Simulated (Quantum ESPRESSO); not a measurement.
Density of states of Re in a hypothetical double-hcp stacking (P6_3/mmc, 4 atoms in the cell); rhenium's stable phase is plain hcp, with 2 atoms in the cell.

```yaml
crystal:
  lattice:
    - [2.80706, 0.00000, 0.00000]
    - [-1.40353, 2.43098, 0.00000]
    - [0.00000, 0.00000, 9.07025]
  atoms:
    - { symbol: Re, position: [0.00000, 0.00000, 0.00000] }
    - { symbol: Re, position: [0.00000, 0.00000, 0.50000] }
    - { symbol: Re, position: [0.33333, 0.66667, 0.25000] }
    - { symbol: Re, position: [0.66667, 0.33333, 0.75000] }
```

Computed with PBE, SSSP 1.1.2 efficiency (PBE) pseudopotentials (plane waves; Quantum ESPRESSO).

SCF settings: ecutwfc = 40 Ry; ecutrho = 320 Ry; occupations = smearing; smearing = methfessel-paxton; degauss = 0.0036749 Ry; potentials = {Re: Re_pbe_v1.2.uspp.F.UPF}; K_POINTS = automatic 11 11 3 1 1 1; conv_thr = 1e-09 Ry. Keys of the DOS step: nscf.calculation = nscf; nscf.verbosity = high; nscf.nbnd = 38; nscf.startingwfc = random; nscf.diago_thr_init = 1e-06; nscf.diagonalization = cg; nscf.K_POINTS = automatic 17 17 5 0 0 0; dos.x.fildos = dos.dat; dos.x.Emin = -15 eV; dos.x.Emax = 30 eV; dos.x.DeltaE = 0.05 eV; dos.x.ngauss = 0; dos.x.degauss = 0.00735 Ry.

The starting cell comes from a database of computed structures (which also holds hypothetical and non-ambient phases and stackings), without a prior relaxation at this level. Its lattice was rescaled by a random factor within 2.5 % of one. Spin-orbit coupling is off. Spin polarisation is off.

Total DOS (both spins), as means of the tabulated values in each energy bin; the zero is the program's Fermi level or highest filled level, and the curve is cut to this window:

(E (eV), states/eV/cell): (-7.80, 0.45); (-7.40, 0.48); (-7.00, 0.57); (-6.60, 1.12); (-6.20, 2.22); (-5.80, 3.07); (-5.40, 3.45); (-5.00, 4.25); (-4.60, 4.46); (-4.20, 3.38); (-3.80, 3.71); (-3.40, 3.61); (-3.00, 4.06); (-2.60, 4.52); (-2.20, 5.87); (-1.80, 4.82); (-1.40, 4.80); (-1.00, 6.09); (-0.60, 4.40); (-0.20, 3.89); (0.20, 2.75); (0.60, 2.80); (1.00, 3.52); (1.40, 3.34); (1.80, 2.86)

Around zero the curve holds about 3.1 states/eV/cell.
